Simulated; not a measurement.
Starting structure for B on the (111) surface of germanium (H on every top atom; a constructed slab, bottom: 1 H on 1 bottom sites), one in a cell of 57 Å², started at the site 'bridge H-H (span 4.1 Å)'.

```
CELL_PARAMETERS angstrom
      8.14587     0.00000     0.00000
     -4.07294     7.05453     0.00000
      0.00000     0.00000    33.00000
ATOMIC_POSITIONS crystal
  Ge 0.00000 0.00000 0.33624
  Ge 0.00000 0.50000 0.33624
  Ge 0.50000 0.00000 0.33624
  Ge 0.50000 0.50000 0.33624
  Ge 0.16667 0.33333 0.36144
  Ge 0.16667 0.83333 0.36144
  Ge 0.66667 0.33333 0.36144
  Ge 0.66667 0.83333 0.36144
  Ge 0.16667 0.33333 0.43649
  Ge 0.16667 0.83333 0.43649
  Ge 0.66667 0.33333 0.43649
  Ge 0.66667 0.83333 0.43649
  Ge 0.33333 0.16667 0.46149
  Ge 0.33333 0.66667 0.46149
  Ge 0.83333 0.16667 0.46149
  Ge 0.83333 0.66667 0.46149
  Ge 0.33333 0.16667 0.53687
  Ge 0.33333 0.66667 0.53687
  Ge 0.83333 0.16667 0.53687
  Ge 0.83333 0.66667 0.53687
  Ge 0.00000 0.00000 0.56189
  Ge 0.00000 0.50000 0.56189
  Ge 0.50000 0.00000 0.56189
  Ge 0.50000 0.50000 0.56189
  Ge 0.00000 0.00000 0.63704
  Ge 0.00000 0.50000 0.63704
  Ge 0.50000 0.00000 0.63704
  Ge 0.50000 0.50000 0.63704
  Ge 0.16667 0.33333 0.66079
  Ge 0.16667 0.83333 0.66079
  Ge 0.66667 0.33333 0.66079
  Ge 0.66667 0.83333 0.66079
  H  0.00000 0.00000 0.28905
  H  0.00000 0.50000 0.28905
  H  0.50000 0.00000 0.28905
  H  0.50000 0.50000 0.28905
  H  0.16667 0.33333 0.70801
  H  0.16667 0.83333 0.70801
  H  0.66667 0.33333 0.70801
  H  0.66667 0.83333 0.70801
  B  0.16667 0.08333 0.73165
```

All values below come from PBE (plane waves to 420 eV, PAW).

Model: 41-atom slab, 13.8 Å thick at the start with caps and adatoms under the adsorbate (thin: gaps and levels are the slab's own), 3x3x1 mesh, Fermi-Dirac 0.01 eV, dipole correction, 20 atoms held, the rest relaxed; symmetry of the start imposed; spin-polarised, no spin-orbit, no U, no dispersion correction. Held atoms (counted from 1): 1, 2, 3, 4, 5, 6, 7, 8, 9, 10, 11, 12, 13, 14, 15, 16, 33, 34, 35, 36.

Which atoms move most when this structure relaxes, how far, and what energy is gained?

the energy falls by 2.18 eV; the adsorbate ended below the top plane of the host. The run ends with a moment of 0.5 μB a cell, a value that depends on the mesh. At the end it is bonded to 3 Ge. In PBE it is, or lies within 0.03 eV of, the lowest of the starts that converged. Moves over a fifth of the largest (Å, atoms counted from 1):

```json
[
 {"atom": "B41", "Δx": "-0.15", "Δy": "-0.09", "Δz": "-2.07"},
 {"atom": "H37", "Δx": "0.35", "Δy": "0.72", "Δz": "0.41"},
 {"atom": "H38", "Δx": "0.79", "Δy": "-0.06", "Δz": "0.41"},
 {"atom": "Ge29", "Δx": "0.29", "Δy": "0.11", "Δz": "0.54"},
 {"atom": "Ge30", "Δx": "0.24", "Δy": "0.20", "Δz": "0.54"},
 {"atom": "Ge25", "Δx": "-0.25", "Δy": "-0.14", "Δz": "-0.42"}
]
```

Path of the relaxation:

| step | E − E_final (eV) | largest force component (eV/Å) |
|---|---|---|
| 1 | 2.182 | 0.556 |
| 4 | 1.747 | 0.694 |
| 6 | 1.489 | 0.280 |
| 9 | 1.381 | 0.266 |
| 12 | 0.850 | 0.739 |
| 15 | 0.139 | 0.288 |
| 17 | 0.018 | 0.222 |
| 20 | 0.000 | 0.020 |
